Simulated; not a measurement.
Subject: the energy of one form of SiC over another. The value is E(A) − E(B), in meV per atom.

A: SiC (P6₃/mmc, a hypothetical form of flat Si–C layers, held by symmetry), 4 atoms in the cell, k-point mesh 12×12×8 on the run's own vectors.
```xyz
4
Lattice="3.1635 0.0000 0.0000 -1.5818 2.7397 0.0000 0.0000 0.0000 4.8846" Properties=species:S:1:pos:R:3 pbc="T T T"
Si     0.0000     1.8265     1.2211
C      0.0000     1.8265     3.6634
Si     1.5818     0.9132     3.6634
C      1.5818     0.9132     1.2211
```

B: SiC (2H, wurtzite, P6₃mc), 4 atoms in the cell, k-point mesh 12×12×8 on the run's own vectors.
```
CSi
1.0
    3.09191     0.00000     0.00000
   -1.54595     2.67767     0.00000
    0.00000     0.00000     5.07424
Si C
2 2
Direct
  0.33333   0.66667   0.49958
  0.66667   0.33333   0.99958
  0.33333   0.66667   0.87542
  0.66667   0.33333   0.37542
```

Computed with an electronic-structure code (plane waves, PAW), its PAW set soft_1, cutoff 420 eV, 500 eV for r2SCAN. The structures are at rest with PBE; other levels are single points on them. HSE06 runs on coarser k-point meshes, mended by the PBE difference between the two meshes. Neutral cells; Fermi-Dirac smearing of at most 0.05 eV in the solids, energies taken to zero width. The lattices are those relaxed with PBE, so at other levels the solids can be strained, which adds to the spread. A dispersion term (D3(BJ), or D4 for r2SCAN) was computed beside these levels and is taken off wherever the name lacks it. No zero-point or thermal terms. No phonons were computed, so the higher form may be unstable once its symmetry is let go.

**Question.** What is the computed value (r2SCAN)?

**Answer.** 486 meV/atom for A less B, so SiC (2H, wurtzite, P6₃mc) (B) lies lower.

**Question.** How does the value move with the functional?

**Answer.** 
```json
[
 {"Method": "HSE06", "value (meV/atom)": "486", "less r2SCAN": "0"}
]
```

The levels shown span only 0 meV/atom, too little to tell them apart.

The program is an electronic-structure code.
